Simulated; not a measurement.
How the enthalpy of formation of SnGe (model structure, started from the 4H type, P6₃mc, No. 186, 8 atoms in the cell) moves with the method

The enthalpies are static-lattice values at 0 K, relative to β-Sn and diamond-type Ge at the same level. No measured value is used here.

| level (code) | value (eV/atom) |
|---|---|
| PBE | 0.016 |
| PBEsol | 0.051 |
| PBE-D3(BJ) | [?] |

Question: Some entries are withheld; supply them.

Answer: 
- PBE-D3(BJ), value (eV/atom): 0.061

Density-functional levels without +SOC have no spin–orbit coupling, which shifts binding energies of heavy elements. Each level is taken at its own relaxed cell. The program's density-functional and Hartree–Fock values are scalar-relativistic unless marked +SOC, with PAW data made under PBE.

A model structure was made by putting elements into a prototype or built by hand; it is no filed structure, need not be a known phase, and can be a saddle point held by its symmetry.
